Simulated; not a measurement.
Consider Nb in the bcc (W type) structure (space group Im-3m, No. 229; a = 3.3115 Å; relaxed with 0.1 eV smearing). Axes: x, y, z lie along the cube axes.

Computed with Kohn–Sham DFT with the PBE functional, run with PAW and 420 eV plane waves, spin-orbit coupling left out.

One thing is altered: a pure shear with ε_yz = ε_zy = -0.0332; the atoms relax in the strained cell.

Question: What does the calculation give for the stress and energy relative to the base after the change?

Answer: The stress (xx, yy, zz, yz, xz, xy; compression positive) comes out as (0.6, 0.1, 0.1, 1.2, 0.0, 0.0) GPa; the energy grows by 4.0 meV/atom.

Whether these cells are dynamically stable was not tested. All final runs are without spin polarisation.
